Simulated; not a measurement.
Starting geometry of a relaxation of a model of amorphous Si24O48Ag, as a machine-learned potential (CHGNet) left it. It is a model cell: composition and starting density were chosen by hand, and all elements were melted together.

```xyz
73
Lattice="10.3400 0.0000 0.0000 0.0000 10.3400 0.0000 0.0000 0.0000 10.3400" Properties=species:S:1:pos:R:3 pbc="T T T"
Si     9.6929     5.3182    10.2485
Si     4.8844    10.2528     9.9420
Si     1.5268    10.1033     4.9623
Si     3.4069     6.6766     3.3308
Si     0.9854     2.7974     5.6223
Si     3.9334     6.2184     7.5784
Si     4.0271     2.7583     9.8499
Si     9.9520     4.4912     3.8084
Si     6.4476     2.8906     7.7580
Si     2.8796     8.1273     0.8564
Si     9.5471     8.0200     8.7506
Si     7.9416     9.9655     0.5211
Si     7.6718     8.3611     6.3127
Si     1.1389     2.9510     8.7951
Si     0.6717     7.4294     4.4940
Si     6.1181     5.7314     6.9130
Si     8.7510     2.3978     9.8251
Si     2.5608     5.2428     9.8857
Si     4.3726     9.2079     4.3704
Si     5.6196     0.1833     6.9667
Si     1.6852     8.1532     7.1773
Si     2.5097     3.7669     3.3312
Si     7.2075     8.7750     3.2671
Si     8.6314     6.1714     2.6459
O     10.2951     2.0649     9.4088
O      4.5151     1.3954     0.2816
O      6.8831     4.3019     7.0517
O      2.3004     3.4626     4.9660
O      2.8714     5.1966     8.2883
O      1.6594     9.0134     1.3486
O      5.4271     6.3205     8.3322
O      8.3667     1.2166     0.5242
O      9.3410     6.3943     9.0906
O      6.0866     1.7267     6.6680
O      3.2020     7.6551     7.4685
O      5.6606     9.3253     3.3266
O      2.8886     2.5406     2.4335
O      9.5791     6.1852     1.3009
O      0.9291     4.3097     2.9155
O      2.9144     9.9697     4.0474
O      5.1844     3.1528     8.7630
O      3.5891     4.1868     0.2608
O      8.0456     9.5538     2.1072
O      3.9072     9.0164    10.2691
O      0.4107     9.0357     4.3379
O      4.7618     9.9446     5.7436
O      1.7994     6.9290     3.4919
O      4.6090     5.5560     6.2183
O      7.0442     6.8526     6.1974
O      2.5892     2.3694     9.1255
O      4.1087     7.5929     4.5192
O      8.4878     4.5760     3.0619
O      6.8537     9.4857     7.1440
O      7.8825     8.8704     4.7615
O      4.7624     0.1694     8.3362
O      7.3817     7.1627     2.8021
O      9.7524     6.3285     4.0155
O      3.5576     5.0584     3.3032
O      3.8825     7.3974     1.9572
O      0.8660     1.2444     5.1223
O      9.9479     3.6000     5.1377
O      8.8770     9.0020     9.8860
O      2.3310     6.7150     0.0876
O      0.9324     4.5172     9.7800
O      6.4012     9.8439     0.0301
O      9.0050     8.2381     7.2285
O      0.9444     3.1084     7.2208
O      7.7589     2.3461     8.5566
O      8.7819     3.9760     0.0166
O      0.8133     8.2520     8.5539
O      0.9948     7.1136     6.0644
O      1.8154     9.6273     6.4986
Ag     2.1399     0.6608     1.8675
```

Calculation: PBE, scalar-relativistic without spin-orbit coupling (plane waves to 420 eV, PAW). Sampling: the zone centre alone; Fermi-Dirac width 0.02 eV; collinear spin, started from a total moment of 1 μB (at the end a net moment of 1.0 μB). The cell may change its volume, not its shape.

Bonds are counted up to Si-Si 2.60 Å, Si-O 2.00 Å, Si-Ag 2.82 Å, O-O 1.58 Å, O-Ag 2.53 Å, Ag-Ag 3.19 Å. Two cations that share two anions don't count as bonded, nor two that share one unless they lie closer than Si-Si 2.38 Å, Si-Ag 2.74 Å, Ag-Ag 3.10 Å.

What does the relaxation do?

The energy falls by 16 meV/atom in 19 steps, and the largest force component goes from 0.52 to 0.019 eV/Å. The run converged. The volume changes by -0.4 %, to 1100.9 Å³ (the energy change holds a step of up to some meV/atom where a fresh plane-wave basis is taken at the new cell). Stress components of up to 2.7 GPa stay. Mean coordination at one set of cut-offs (metal atoms count anions alone where O, N, F or Cl are present): Si 4.00 to 3.96, O 2.04 to 2.02, Ag 2.00 to 2.00. A later run seeded with moments kept them.

How do the atoms move (Å, apart from the cell's own change and a common shift)?


```
atom     dx     dy     dz
----  -----  -----  -----
O38   -0.87   0.19   0.04
O56   -0.34   0.03   0.40
O64    0.35  -0.20  -0.24
Si24  -0.37   0.04   0.22
Si1   -0.18   0.20   0.23
O29    0.31  -0.02  -0.14
O53   -0.22  -0.25   0.04
O49    0.32  -0.09  -0.01
O52   -0.18   0.03   0.23
O63    0.23  -0.11  -0.13
O50    0.17  -0.22  -0.08
O67    0.06  -0.28   0.01
O48    0.23   0.09  -0.13
Si18   0.17  -0.13  -0.16
Ag73  -0.12   0.00  -0.23
O37   -0.23   0.05  -0.08
O30    0.03  -0.07  -0.23
Si6    0.19   0.07  -0.12
O31    0.18   0.09  -0.11
O42    0.19  -0.09  -0.10
O34    0.19  -0.13   0.02
O66    0.03   0.22   0.06
O41    0.18  -0.13   0.01
Si14   0.16  -0.13   0.03
O62    0.15   0.12   0.07
Si16   0.19  -0.02  -0.04
O33   -0.13   0.12   0.08
O44    0.17  -0.10  -0.03
Si9    0.17  -0.09   0.01
O68    0.19  -0.05   0.01
Si23  -0.13   0.08   0.11
O39   -0.16   0.08   0.05
O36   -0.10   0.14   0.06
Si8   -0.12   0.08   0.11
O54   -0.06   0.15   0.08
O25    0.12  -0.05   0.12
Si7    0.12  -0.11  -0.05
O46   -0.13   0.10   0.01
O57   -0.13   0.09   0.03
Si10   0.07  -0.08  -0.12
Si17   0.13   0.03   0.07
Si22  -0.14   0.03  -0.03
O60   -0.11   0.02  -0.09
Si19  -0.12   0.07   0.02
O61   -0.02   0.08   0.11
O65    0.12   0.00  -0.08
O58   -0.13   0.03  -0.01
O26    0.10  -0.06   0.06
O51   -0.11   0.06   0.00
O43   -0.09  -0.08   0.04
O32    0.05   0.05   0.10
O47   -0.10   0.04  -0.06
O35    0.04   0.00  -0.11
O27    0.09  -0.08  -0.03
O40   -0.11   0.04  -0.02
Si3   -0.10   0.02  -0.03
O45   -0.10   0.02  -0.02
Si4   -0.09   0.04  -0.01
Si11   0.04   0.07   0.06
Si2    0.09  -0.03   0.01
Si12   0.07   0.04   0.05
O70    0.06  -0.07  -0.02
Si15  -0.07   0.03  -0.03
O72   -0.07   0.00  -0.03
O28   -0.06   0.00  -0.03
Si20  -0.03  -0.05   0.02
Si13   0.03   0.00   0.05
O69    0.01   0.03   0.04
Si21   0.01  -0.01  -0.04
O55    0.00   0.04   0.03
O71   -0.01   0.00  -0.04
Si5   -0.03  -0.02   0.01
O59   -0.02   0.02   0.02
```
